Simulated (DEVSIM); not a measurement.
Device: Ti/Ta2O5/p-In0.53Ga0.47As capacitor, at 400 K.

| layer (left to right) | material | thickness (nm) | Na (cm⁻³) |
|---|---|---|---|
| 1 | Ta2O5 | 7.30 | - |
| 2 | In0.53Ga0.47As | 5200 | 1.2e16 |

Metal gate on the left, work function 4.33 eV. Fixed charge at the semiconductor interface 2.4e10 cm⁻² (in units of +e); no interface traps.

This is a model device: material constants are rounded textbook-type values typed into the input, and sizes, dopings and lifetimes were drawn at random. Values at 300 K; Nc and Nv go as T^1.5, mobilities as T to minus their exponent, the gap by Varshni's rule with the affinity fixed.

```tsv
parameter	Ta2O5	In0.53Ga0.47As
gap (eV)	4.4	0.74
affinity (eV)	3.3	4.51
permittivity	24	13.9
Nc (cm⁻³)	-	2.1e17
Nv (cm⁻³)	-	7.7e18
Varshni α (eV/K)	-	0.00035
Varshni β (K)	-	190
```

Model (solved in DEVSIM): 1D Poisson equation in equilibrium, Boltzmann statistics, complete ionisation; no quantum confinement or tunnelling. Metal contacts follow the ideal Schottky-Mott rule: no Fermi-level pinning, no interface dipoles.

The substrate doping was swept, all else fixed.

| substrate doping (cm^-3) | threshold voltage (band bending 2φF) (V) | flat-band voltage (V) | minimum of the low-frequency capacitance (μF/cm²) |
|---|---|---|---|
| 6e14 | -0.40 | -0.55 | 0.0325 |
| 1.2e15 | -0.37 | -0.57 | 0.0381 |
| 2.4e15 | -0.35 | -0.60 | 0.0449 |
| 6e15 | -0.31 | -0.63 | 0.0587 |
| 1.2e16 | -0.28 | -0.65 | 0.0750 |
| 2.4e16 | -0.25 | -0.68 | 0.0948 |

From the first row to the last the threshold voltage (band bending 2φF) goes from -0.40 to -0.25. From the first row to the last the flat-band voltage goes from -0.55 to -0.68.
